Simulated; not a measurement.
A calculation on Ni3Ge (Pm-3m, No. 221, 4 atoms in the cell; start mp-21008) returned lattice constant a 3.489 Å, formation enthalpy -0.355 eV/atom.

Task: Which level of theory produced these numbers?
A) PBE-D4
B) PBE
C) LDA
D) PBEsol

Result: C, LDA

The others give: PBEsol 3.525 Å, -0.343 eV/atom; PBE 3.578 Å, -0.284 eV/atom; PBE-D4 3.540 Å, -0.342 eV/atom.

Unless a cell is named, each level is at its own relaxed cell (LDA 10.62, PBE 11.45, PBE-D4 11.09, PBEsol 10.95 Å³/atom).

The crystal itself was run without spin with PBEsol, PBE, PBE-D4, LDA; a magnetic state was not tried in these runs.

Caveats: the relaxation could not lower the start's symmetry, so the cell can be a saddle point above a distorted one (PBEsol, PBE, PBE-D4, LDA). The program's density-functional and Hartree–Fock values are scalar-relativistic unless marked +SOC, with PAW data made under PBE.

A start named mp-… is a Materials Project structure, which need not be a measured phase.
